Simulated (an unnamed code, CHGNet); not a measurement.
# Lattice parameter c of PbF4 (I4/mmm, No. 139) at several levels of theory

No measured value is used here.

```csv
level (code),value (Å)
CHGNet-r²SCAN (CHGNet),7.797
LDA (unnamed code),7.605
PBE (unnamed code),8.945
PBE-D3(BJ) (unnamed code),___
r²SCAN (unnamed code),7.961
```

Task: Some entries are withheld; supply them.

Result: 
- PBE-D3(BJ) (unnamed code), value (Å): 8.227

Density-functional levels without +SOC have no spin–orbit coupling. The unnamed code's density-functional and Hartree–Fock values are scalar-relativistic unless marked +SOC, with PAW data made under PBE.

Machine-learned potentials (CHGNet-r²SCAN) are trained on DFT data, which may include these solids.
